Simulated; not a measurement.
Short convergence ladders for CsBr (Pm-3m, 2 atoms in the cell)

```
CsBr
1.0
    4.26855     0.00000     0.00000
    0.00000     4.26855     0.00000
    0.00000     0.00000     4.26855
Cs Br
1 1
Direct
  0.00000   0.00000   0.00000
  0.50000   0.50000   0.50000
```

Base method: PBE (plane waves, PAW).

Base settings: basis.ecutwfc = 420 eV; kpoints.mp_grid.grid = 6 6 6; hamiltonian.xc = pbe; hamiltonian.pseudopotentials = {kind: paw} (the program's default PAW files); scf.occupations.method = fermi_dirac; scf.occupations.width = 0.02 eV.

The count of work is k-points × plane waves × bands × iterations; it is no time. Core times come from one kind of shared machine, to one figure; runs under 30 s give none.

**The force threshold of a relaxation**

On CsBr (P4mm, 2 atoms in the cell): one atom moved by 0.15 angstrom.

In this ladder: relax = atoms.

The mesh stays at the base's, so the ladder's end is converged at best in this setting alone.

Only quantities that move along the ladder and can be compared are tabulated.

| relax.f_tol | free energy less the last step's (meV/atom) | largest force left (eV/Å) | relaxation steps |
|---|---|---|---|
| 0.2 eV/Å | 5.32 | 0.1423 | 2 |
| 0.1 eV/Å | 1.81 | 0.0828 | 2 |
| 0.05 eV/Å | 0.00 | 0.0039 | 3 |
| 0.03 eV/Å | 0.00 | 0.0039 | 3 |
| 0.02 eV/Å | 0.00 | 0.0039 | 4 |
| 0.01 eV/Å | 0.00 | 0.0039 | 4 |
| 0.005 eV/Å | 0.00 | 0.0039 | 4 |
| 0.002 eV/Å | 0.00 | 0.0000 | 5 |
| 0.001 eV/Å | 0.00 | 0.0000 | 5 |

Coarsest relax.f_tol that holds the largest force left within 0.01 eV/Å of the last step, with all finer ones: 0.05 eV/Å; the step before is off by 0.083 eV/Å.

Coarsest relax.f_tol that holds the free energy within 0.5 meV/atom of the last step, with all finer ones: 0.05 eV/Å; the step before is off by 1.8 meV/atom.

**The size of the supercell around a displaced atom**

On CsBr (Pm-3m, 4 atoms in the cell), and larger cells.

Steps: 2 x 1 x 1 supercell, one Cs atom moved by 0.02 angstrom along z; 2 x 2 x 1 supercell, one Cs atom moved by 0.02 angstrom along z; and so on, with the mesh thinned in proportion.

Only quantities that move along the ladder and can be compared are tabulated.

```tsv
atoms	largest change of a force by the displacement (eV/Å)	count of work / last	core time / last (rough)
4	0.0175	0.022	–
8	0.0161	0.033	–
16	0.0294	0.077	–
24	0.0293	0.20	0.2
36	0.0292	0.33	0.3
54	0.0302	1.0	1
```

Smallest size that holds the largest change of a force by the displacement within 0.002 eV/Å of the last step, with all finer ones: 16, at 0.077 of the last step's count of work; the step before is off by 0.014 eV/Å.

On the base run: the starting cell has typed, rounded lattice constants, without a prior relaxation at this level. Its lattice was rescaled by up to half a per cent.

Keys are those of the program.
